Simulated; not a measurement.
Worked example: self-consistent single point of a (110) slab of AlSb (cut from a parent of space group no. 216; 8 atoms in the cell) in the unnamed code.

Method of the run: PBE (plane waves, PAW; the unnamed code).

The change in words: vacuum of 3 angstrom (first run: 14 Å). Reference geometry:
```yaml
crystal:
  lattice:
    - [6.12158, 0.00000, 0.00000]
    - [0.00000, 4.32861, 0.00000]
    - [0.00000, 0.00000, 20.49289]
  atoms:
    - { symbol: Al, position: [0.00000, 0.25000, 0.44719] }
    - { symbol: Al, position: [0.50000, 0.75000, 0.34158] }
    - { symbol: Al, position: [0.00000, 0.25000, 0.65842] }
    - { symbol: Al, position: [0.50000, 0.75000, 0.55281] }
    - { symbol: Sb, position: [0.25000, 0.25000, 0.34158] }
    - { symbol: Sb, position: [0.75000, 0.75000, 0.44719] }
    - { symbol: Sb, position: [0.25000, 0.25000, 0.55281] }
    - { symbol: Sb, position: [0.75000, 0.75000, 0.65842] }
```

Reference input (self-consistent single point, DFT, PBE, plane waves, default PAW files): basis.ecutwfc = 30.9 Ry; kpoints.mp_grid.grid = 4 5 1; hamiltonian.xc = pbe; hamiltonian.pseudopotentials = {kind: paw} (the program's default PAW files); scf.occupations.method = fermi_dirac; scf.occupations.width = 0.0007 Ry. This run's input differs from it in these lines:

Unnamed-code input:
```diff
@@ -4,12 +4,12 @@
     - [0.00000000, 4.32861100, 0.00000000]
-    - [0.00000000, 0.00000000, 20.49289400]
+    - [0.00000000, 0.00000000, 9.49288700]
   atoms:
-    - { symbol: Al, position: [0.00000000, 0.25000000, 0.44719400] }
-    - { symbol: Al, position: [0.50000000, 0.75000000, 0.34158200] }
-    - { symbol: Al, position: [0.00000000, 0.25000000, 0.65841800] }
-    - { symbol: Al, position: [0.50000000, 0.75000000, 0.55280600] }
-    - { symbol: Sb, position: [0.25000000, 0.25000000, 0.34158200] }
-    - { symbol: Sb, position: [0.75000000, 0.75000000, 0.44719400] }
-    - { symbol: Sb, position: [0.25000000, 0.25000000, 0.55280600] }
-    - { symbol: Sb, position: [0.75000000, 0.75000000, 0.65841800] }
+    - { symbol: Al, position: [0.00000000, 0.25000000, 0.38600400] }
+    - { symbol: Al, position: [0.50000000, 0.75000000, 0.15801300] }
+    - { symbol: Al, position: [0.00000000, 0.25000000, 0.84198700] }
+    - { symbol: Al, position: [0.50000000, 0.75000000, 0.61399600] }
+    - { symbol: Sb, position: [0.25000000, 0.25000000, 0.15801300] }
+    - { symbol: Sb, position: [0.75000000, 0.75000000, 0.38600400] }
+    - { symbol: Sb, position: [0.25000000, 0.25000000, 0.61399600] }
+    - { symbol: Sb, position: [0.75000000, 0.75000000, 0.84198700] }
 basis:
```

The program printed (abridged):

```
SCF iter   1: F=—  HF=-28087.306349 eV  |F-HF|=—  |Δ(HF+E_count)|=         —  Δρ=3.64e-3  dr2=4.92e-2  ethr=1.77e-3  ⟨swp⟩=7.2  Hψ=1671  notcnv=0
all-band conjugate gradients solve this SCF's bands
preconditioner: auto → Resta (q_TF=auto, 2.215 Å⁻¹)
SCF iter   2: F=—  HF=-28087.299552 eV  |F-HF|=—  |Δ(HF+E_count)|=   6.80e-3  Δρ=2.25e-3  dr2=1.86e-2  ethr=6.83e-5  ⟨swp⟩=2.3  Hψ=541  notcnv=0  defer=28
   [... lines left out ...]
SCF iter   5: F=—  HF=-28087.299958 eV  |F-HF|=—  |Δ(HF+E_count)|=   1.62e-4  Δρ=7.33e-5  dr2=1.41e-5  ethr=2.23e-7  ⟨swp⟩=2.0  Hψ=725  notcnv=0  defer=28
SCF iter   6: F=—  HF=-28087.299952 eV  |F-HF|=—  |Δ(HF+E_count)|=   5.80e-6  Δρ=1.75e-5  dr2=1.50e-6  ethr=1.95e-8  ⟨swp⟩=2.0  Hψ=692  notcnv=0  defer=28
SCF iter   7: F=—  HF=-28087.299953 eV  |F-HF|=—  |Δ(HF+E_count)|=   1.56e-6  Δρ=6.39e-6  dr2=1.94e-7  ethr=2.08e-9  ⟨swp⟩=2.0  Hψ=602  notcnv=0  defer=28
SCF iter   8: F=-28087.299954 eV  HF=-28087.299954 eV  |F-HF|=1.38e-8  |Δ(HF+E_count)|=   1.12e-7  Δρ=1.96e-6  dr2=1.66e-8  ethr=1.39e-10  ⟨swp⟩=11.4  Hψ=1765  notcnv=0
SCF 1 converged in 8 iterations: F = -28087.299954 eV  dr2 = 1.66e-8
Free energy (F): -28087.299954 eV
Internal energy: -28087.299954 eV  (E = F + TS)
E sigma→0 (E₀):  -28087.299954 eV
Fermi energy:    5.787596 eV
--- Forces (eV/Å), atoms counted from 1 ---
  atom   1  Al     0.01892756     0.00000000     0.05943226
  atom   2  Al    -0.05540066     0.00000000    -0.78876497
  atom   3  Al    -0.05540066     0.00000000     0.78876497
  atom   4  Al     0.01892756     0.00000000    -0.05943226
  atom   5  Sb    -0.14007406     0.00000000    -1.54963485
  atom   6  Sb     0.17655809    -0.00000000    -0.25662106
  atom   7  Sb     0.17655809    -0.00000000     0.25662106
  atom   8  Sb    -0.14007406     0.00000000     1.54963485
--- Stress (GPa, compression-positive) ---
        0.065306       0.000000       0.000000
        0.000000       1.643181       0.000000
        0.000000       0.000000       0.830788
  P = ⅓ Tr σ = 0.8464 GPa (8.464 kbar)
  The stress holds the Pulay correction. Without it, at fixed plane waves, as pw.x and ABINIT print it: P = 0.8162 GPa
```

The run converged in 8 iterations. Against the reference run the free energy falls by 133 meV/atom, the largest force goes from 1.091 to 1.556 eV/Å and the gap on the mesh goes from 0.565 to 0.832 eV. These shifts are an artefact of too thin a vacuum: across 3 Å the slab interacts strongly with its periodic images, which pull its outer atoms outwards, so the second run doesn't describe a free surface. Its gap also rests on a single k-point along the surface normal, where the bands can now disperse.

The starting cell has typed, rounded lattice constants, without a prior relaxation at this level. The slab is cut from that crystal, and its faces are unrelaxed. Its lattice was rescaled by up to half a per cent. Spin-orbit coupling is off. Forces in this geometry exceed 1 eV/Å.
